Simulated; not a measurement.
## Input and output of a self-consistent single point for the (001) slab of FeCo (cut from a parent of space group no. 221; 8 atoms in the cell) (unnamed code)

Method: PBE (plane waves, PAW; the unnamed code).

Input as run:

Unnamed-code input:
```yaml
crystal:
  lattice:
    - [2.88161500, 0.00000000, 0.00000000]
    - [0.00000000, 2.88161500, 0.00000000]
    - [0.00000000, 0.00000000, 21.93660000]
  atoms:
    - { symbol: Fe, position: [0.00000000, 0.00000000, 0.33822900], spin: 4.0 }
    - { symbol: Fe, position: [0.00000000, 0.00000000, 0.46764800], spin: 4.0 }
    - { symbol: Fe, position: [0.00000000, 0.00000000, 0.59706600], spin: 4.0 }
    - { symbol: Fe, position: [0.00000000, 0.00000000, 0.72648500], spin: 4.0 }
    - { symbol: Co, position: [0.50000000, 0.50000000, 0.27351500], spin: 3.0 }
    - { symbol: Co, position: [0.50000000, 0.50000000, 0.40293800], spin: 3.0 }
    - { symbol: Co, position: [0.50000000, 0.50000000, 0.53235700], spin: 3.0 }
    - { symbol: Co, position: [0.50000000, 0.50000000, 0.66177500], spin: 3.0 }
basis:
  ecutwfc: 420.0
kpoints:
  mp_grid: { grid: [8, 8, 1] }
hamiltonian:
  xc: pbe
  pseudopotentials: { kind: paw }
magnetization:
  spin_polarized: true
scf:
  occupations: { method: gaussian, width: 0.136 }
output:
  forces: true
  eigenvalues: true
  stress: true
```

Log, with long lists cut:

```
WARN dft: RAYON_NUM_THREADS=1 ignored (pool sized by the plan → 1); use --threads N
Pseudopotentials: kind: paw
Pseudopotential: Fe, paw, valence charge 16
Pseudopotential: Co, paw, valence charge 17
Crystal: 8 atoms, lattice volume = 182.155 Å³
Basis set: ecut = 420 eV, 3541 PW (Γ), exchange–correlation on 40×40×300 points (8 copies of the dense FFT grid, shifted against one another)
Bands: 96, of which v1, the nominal top of the filled ones, is band 66 counted from 1 (65 counted from 0)
Symmetry: 8 space group operations
Space group: P4mm (ITA 99), of the structure as read, at distance tolerance 5.7e-5 Å
Magnetic group: BNS 99.163 (UNI 823), of the structure as read, at distance tolerance 5.7e-5 Å
k-points: 15 of 64
Initial density: superposition of atomic densities (neutral atoms: chi_scale 0, normalization atom)
Starting moments: Σ|m| = 28 μB on 8 of 8 sites
Initial wavefunctions: pseudopotential atomic-orbital guess
Eigensolver: davidson
Functional: x = pbe(κ = 0.804, μ = 0.2195149727645171), c = pbe(β = 0.06672455060314922)
SCF iter   1: F=—  HF=-38423.483669 eV  |F-HF|=—  |Δ(HF+E_count)|=         —  Δρ=8.81e-2 (↑8.81e-2 ↓5.07e-2)  dr2=1.99e1  dr2_m=6.94e0  M=19.994 μB ∫|m|=20.401 μB  β_m=0.30  ethr=3.10e-3  ⟨swp⟩=11.0  Hψ=14742  notcnv=0  defer=53
Mixer restart at iter 1: flushing history
all-band conjugate gradients solve this SCF's bands
preconditioner: auto → LDOS
spin=Collinear: LDOS preconditioning applied to the charge; magnetization (m = ρ↑ − ρ↓) channel mixes plain (no charge-response kernel on spin).
SCF iter   2: F=—  HF=-38420.729497 eV  |F-HF|=—  |Δ(HF+E_count)|=    2.75e0  Δρ=4.92e-2 (↑3.96e-2 ↓4.92e-2)  dr2=3.19e0  dr2_m=3.13e0  M=19.842 μB ∫|m|=20.395 μB  β_m=0.42  ethr=3.10e-3  ⟨swp⟩=2.3  Hψ=4775  notcnv=0  defer=410
SCF iter   3: F=—  HF=-38423.387611 eV  |F-HF|=—  |Δ(HF+E_count)|=    2.66e0  Δρ=3.01e-2 (↑3.01e-2 ↓2.06e-2)  dr2=2.83e-1  dr2_m=1.00e0  M=19.308 μB ∫|m|=20.051 μB  β_m=0.48  ethr=2.42e-3  ⟨swp⟩=2.6  Hψ=4490  notcnv=0  defer=418
SCF iter   4: F=—  HF=-38424.119973 eV  |F-HF|=—  |Δ(HF+E_count)|=   7.32e-1  Δρ=1.34e-2 (↑7.39e-3 ↓1.34e-2)  dr2=5.06e-1  dr2_m=1.62e-1  M=18.727 μB ∫|m|=19.738 μB  β_m=0.71  ethr=2.15e-4  ⟨swp⟩=2.1  Hψ=4549  notcnv=0  defer=415
SCF iter   5: F=—  HF=-38424.287607 eV  |F-HF|=—  |Δ(HF+E_count)|=   1.68e-1  Δρ=4.86e-3 (↑4.22e-3 ↓4.86e-3)  dr2=1.49e-1  dr2_m=6.50e-3  M=18.538 μB ∫|m|=19.651 μB  β_m=0.60  ethr=2.15e-4  ⟨swp⟩=2.0  Hψ=4470  notcnv=0  defer=416
SCF iter   6: F=—  HF=-38424.269095 eV  |F-HF|=—  |Δ(HF+E_count)|=   1.85e-2  Δρ=1.64e-3 (↑9.71e-4 ↓1.64e-3)  dr2=1.95e-2  dr2_m=1.16e-3  M=18.501 μB ∫|m|=19.627 μB  β_m=0.57  ethr=1.13e-4  ⟨swp⟩=2.0  Hψ=4387  notcnv=0  defer=413
SCF iter   7: F=—  HF=-38424.268410 eV  |F-HF|=—  |Δ(HF+E_count)|=   6.85e-4  Δρ=5.73e-4 (↑4.95e-4 ↓5.73e-4)  dr2=2.85e-3  dr2_m=2.11e-4  M=18.499 μB ∫|m|=19.626 μB  β_m=0.65  ethr=1.48e-5  ⟨swp⟩=2.0  Hψ=3646  notcnv=0  defer=413
   [... 2 lines left out ...]
SCF iter  10: F=—  HF=-38424.268594 eV  |F-HF|=—  |Δ(HF+E_count)|=   2.14e-5  Δρ=1.07e-4 (↑9.94e-5 ↓1.07e-4)  dr2=4.17e-5  dr2_m=2.62e-6  M=18.496 μB ∫|m|=19.627 μB  β_m=0.67  ethr=2.56e-8  ⟨swp⟩=2.9  Hψ=5400  notcnv=0  defer=413
SCF iter  11: F=—  HF=-38424.268587 eV  |F-HF|=—  |Δ(HF+E_count)|=   6.75e-6  Δρ=4.73e-5 (↑3.87e-5 ↓4.73e-5)  dr2=1.05e-5  dr2_m=4.64e-7  M=18.496 μB ∫|m|=19.627 μB  β_m=0.57  ethr=2.56e-8  ⟨swp⟩=2.1  Hψ=4875  notcnv=0  defer=413
SCF iter  12: F=—  HF=-38424.268586 eV  |F-HF|=—  |Δ(HF+E_count)|=   9.86e-7  Δρ=2.40e-5 (↑1.97e-5 ↓2.40e-5)  dr2=1.68e-6  dr2_m=1.29e-7  M=18.496 μB ∫|m|=19.627 μB  β_m=0.49  ethr=7.95e-9  ⟨swp⟩=2.8  Hψ=4787  notcnv=0  defer=413
SCF iter  13: F=—  HF=-38424.268586 eV  |F-HF|=—  |Δ(HF+E_count)|=   2.88e-7  Δρ=6.70e-6 (↑5.42e-6 ↓6.70e-6)  dr2=1.52e-7  dr2_m=3.54e-8  M=18.496 μB ∫|m|=19.627 μB  β_m=0.62  ethr=1.27e-9  ⟨swp⟩=2.2  Hψ=4092  notcnv=0  defer=413
SCF iter  14: F=—  HF=-38424.268586 eV  |F-HF|=—  |Δ(HF+E_count)|=   5.10e-8  Δρ=4.31e-6 (↑3.45e-6 ↓4.31e-6)  dr2=7.59e-8  dr2_m=8.70e-9  M=18.496 μB ∫|m|=19.627 μB  β_m=0.68  ethr=1.15e-10  ⟨swp⟩=2.2  Hψ=4214  notcnv=0  defer=413
SCF iter  15: F=-38424.268586 eV  HF=-38424.268586 eV  |F-HF|=7.11e-8  |Δ(HF+E_count)|=   2.03e-8  Δρ=3.83e-6 (↑1.41e-6 ↓3.83e-6)  dr2=6.71e-8  dr2_m=3.79e-9  M=18.496 μB ∫|m|=19.627 μB  ethr=5.75e-11  ⟨swp⟩=13.3  Hψ=17133  notcnv=0
SCF 1 converged in 15 iterations: F = -38424.268586 eV  dr2 = 6.71e-8
SCF converged after 15 iterations
Magnetization: 18.4962 μB (75.2481 up, 56.7519 down)
Absolute magnetization: 19.6294 μB (∫|ρ↑−ρ↓|, with the PAW one-centre terms)
Spin contamination: 0.3717 ħ² per cell (⟨S²⟩ above its minimum at these occupations)
Per-site moments (μB) at R_I (Å): [(2.751199207350474, 1.0243646506717141), (2.827665907932141, 1.0243646506717137), (2.8308340738305704, 1.024364650671714), (2.9999717540049975, 1.0243698231526983), (1.885289364883782, 1.0243905136147782), [...]
Free energy (F): -38424.268586 eV
Harris-Foulkes:  -38424.268586 eV  (|F-HF|=7.11e-8)
Internal energy: -38424.204047 eV  (E = F + TS)
E sigma→0 (E₀):  -38424.236316 eV
Entropy (-TS):   -0.064539 eV (-8.067 meV/atom)
Fermi energy:    7.410998 eV
--- Per-component energies (eV) ---
  E_band       = -3344.040473
  E_kinetic    = 3191.091852
  E_local      = -183431.623209  (includes V_loc(G=0)·N_el)
  E_nonlocal   = 2710.923014
  E_hartree    = 89382.537733
  E_xc         = -1096.440949
  E_vxc        = -1412.697424  (∫ρ·V_xc dr)
  E_paw        = -11536.960496  (= ΣΔE_a)
  E_vpaw       = -3166.753110  (= ΣTr[D̂ρ^β])
  E_aug_tail   = 0.003577  (compensation charges beyond the density's cutoff)
  E_ewald      = 62356.264430
  E_smearing   = -0.064539  (= −TS)
  E_closure    = 0.000000  (closes the sum)
  Σ components = -38424.268586   (vs F -38424.268586, Δ=0.00e0)
--- Forces (eV/Å), atoms counted from 1 ---
  atom   1  Fe     0.00000000     0.00000000    -1.08715120
  atom   2  Fe     0.00000000     0.00000000    -0.15548889
  atom   3  Fe     0.00000000     0.00000000    -0.05231871
  atom   4  Fe     0.00000000     0.00000000    -0.52385771
  atom   5  Co     0.00000000     0.00000000     1.09573950
  atom   6  Co    -0.00000000     0.00000000     0.26764282
  atom   7  Co     0.00000000     0.00000000     0.06186379
  atom   8  Co    -0.00000000     0.00000000     0.39354640
  max |Σ_I F_I| component: 2.40e-5 eV/Å
--- Stress (GPa, compression-positive) ---
       -5.590961       0.000000      -0.000000
        0.000000      -5.590961       0.000000
       -0.000000       0.000000      -2.917866
  P = ⅓ Tr σ = -4.6999 GPa (-46.999 kbar)
  The stress holds the Pulay correction. Without it, at fixed plane waves, as pw.x and ABINIT print it: P = -4.7699 GPa
--- Band table (eV; the first three rows and the last of 30) ---
  k-point 0 ↑: bands = ["-89.0236", "-89.0066", "-88.9389", "-88.4787", "-81.5784", "-81.5743", "-81.5420", "-81.3364", "-52.2812", "-52.2812", "-52.2700", "-52.2700", "-52.2679", "-52.1914", "-52.1871", "-52.1844", "-52.1844", "-51.9516", [...]
  k-point 1 ↑: bands = ["-89.0233", "-89.0062", "-88.9386", "-88.4784", "-81.5778", "-81.5737", "-81.5414", "-81.3358", "-52.2861", "-52.2807", "-52.2750", "-52.2695", "-52.2677", "-52.1911", "-52.1893", "-52.1867", "-52.1839", "-51.9513", [...]
  k-point 2 ↑: bands = ["-89.0224", "-89.0053", "-88.9377", "-88.4775", "-81.5764", "-81.5723", "-81.5400", "-81.3344", "-52.2980", "-52.2869", "-52.2794", "-52.2682", "-52.2673", "-52.2013", "-52.1904", "-52.1860", "-52.1826", "-51.9505", [...]
  k-point 14 ↓: bands = ["-86.7769", "-86.7649", "-86.7165", "-86.2260", "-78.2589", "-78.2550", "-78.1010", "-78.0940", "-50.1124", "-50.1124", "-50.1061", "-50.1061", "-50.0888", "-50.0535", "-50.0522", "-50.0522", "-50.0227", "-49.6215", [...]
```

The run converged in 15 iterations.

The starting cell comes from a database of computed structures (which also holds hypothetical and non-ambient phases and stackings), without a prior relaxation at this level. The slab is cut from that crystal, and its faces are unrelaxed. Its lattice was rescaled in the plane by a random factor within 2.5 % of one. The magnetic order is the one reached from the typed start; others were not searched systematically. The two faces of this cut differ, and no dipole correction was used. Forces in this geometry exceed 1 eV/Å.

These are the values that this program gave, and no reference: magnetic slabs can end in a higher state.

Cost on one core of a shared machine: roughly 80 s.
